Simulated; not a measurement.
```xyz
16
Lattice="0.0000 5.5576 5.5576 5.5576 0.0000 5.5576 5.5576 5.5576 0.0000" Properties=species:S:1:pos:R:3 pbc="T T T"
Al     0.0132    -0.0132     0.0132
Al     2.9648     2.5928    -0.1860
Al     2.7656    -0.0132     2.7656
Al     5.5707     2.7919     2.7656
Al    -0.1860     2.5928     2.9648
Al     2.9648     5.7436     2.9648
Al     2.7656     2.7919     5.5707
Al     5.3716     5.7436     5.3716
As     1.3894     1.4218     1.3894
As     4.1357     4.1682     1.3894
As     4.1682     1.3894     4.1682
As     6.9470     4.1682     4.2006
As     1.3894     4.1682     4.1357
N      4.1682     6.9470     4.1682
As     4.2006     4.1682     6.9470
As     6.9470     6.9145     6.9470
```

The mixing enthalpy is taken against the end members in the zinc blende type (which need not be the stable form of AlN), relaxed in the same cell and mesh.

Methods: PBE (plane waves to 420 eV, PAW); HSE06 (plane waves to 420 eV, PAW). Geometries and values that name no level are of the first. No spin–orbit coupling; PBE gaps are too small against experiment. Its k-point mesh 4×4×4, Fermi–Dirac width 0.01 eV. HSE06 ran on meshes of its own (3×3×3); its edges and gaps are taken over the mesh and over extra points off it, mostly where PBE has its edges.

Give the composition and order of this alloy cell, and its volume, bond lengths, mixing enthalpy and gap.

A 16-atom cell of Al(As,N) started in the zinc blende structure, site fractions As 0.875, N 0.125, short-range order -0.14 among the nearest mixed sites of the first mixed sublattice (0 is random, a negative value favours unlike neighbours), space group F-43m at the end, an ordered arrangement that its symmetry holds.
- volume per atom: 21.46 Å³
- Al–As bonds (within 1.22 times the sum of covalent radii): 2.462 Å on average, from 2.418 to 2.517 (28)
- Al–N bonds (within 1.22 times the sum of covalent radii): 2.084 Å on average, from 2.084 to 2.084 (4)
- mixing enthalpy per site of the mixed sublattice: 300 meV
- departure of the mean lattice parameter from Vegard's line: under 0.15 %, inside the noise of the relaxations
- PBE gap over the mesh and listed points off it: closed or nearly so
- HSE06 gap (3×3×3 mesh): 0.27 eV
